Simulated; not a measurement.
H on several surfaces, at the site that PBE finds strongest, against ½ H2(g): adsorption energy (eV) by functional, in the program (plane waves, PAW). All structures are PBE's; the other columns are single points with references at the same level. No spin-orbit coupling, Hubbard U or dispersion. The graphene row is for a state without magnetic moments, though a lone H atom on graphene leaves an unpaired spin, so its energies may be too high. The rows are a random draw from the class, without slabs that broke up and higher cuts of a face. Sites are named as they are after relaxation.

```json
[
 {"system": "fcc Ag (111), hollow Ag-Ag-Ag, 30 Å² an adsorbate", "PBE (eV)": "0.25", "r2SCAN (eV)": "?"},
 {"system": "fcc Rh (111), hollow Rh-Rh-Rh over Rh at depth 4.4 Å, 25 Å² an adsorbate", "PBE (eV)": "-0.55", "r2SCAN (eV)": "-0.61"},
 {"system": "bcc W (110), hollow W-W-W, 29 Å² an adsorbate", "PBE (eV)": "-0.80", "r2SCAN (eV)": "-0.89"},
 {"system": "fcc Pd (111), hollow Pd-Pd-Pd over Pd at depth 4.5 Å, 27 Å² an adsorbate", "PBE (eV)": "-0.62", "r2SCAN (eV)": "-0.70"},
 {"system": "graphene basal plane, on top of C, 47 Å² an adsorbate", "PBE (eV)": "1.47", "r2SCAN (eV)": "1.39"},
 {"system": "fcc Cu (111), hollow Cu-Cu-Cu over Cu at depth 4.1 Å, 23 Å² an adsorbate", "PBE (eV)": "-0.14", "r2SCAN (eV)": "-0.23"}
]
```

Task: Fit a straight line y = a·x + b by least squares to the 5 complete rows (x: PBE (eV); y: r2SCAN (eV)).

Result: the means are x̄ = -0.1280 and ȳ = -0.2080; Σ(x − x̄)² = 3.4255 and Σ(x − x̄)(y − ȳ) = 3.4239, so a = 1.000 and b = ȳ − a·x̄ = -0.080. The largest residual is 0.020.

Task: What does the line predict for the withheld row, fcc Ag (111), hollow Ag-Ag-Ag, 30 Å² an adsorbate, and what did the calculation give?

Result: the line gives 0.17; the calculation gave 0.21, a miss of 0.04, larger than any residual of the fitted rows.

The program is an electronic-structure code.
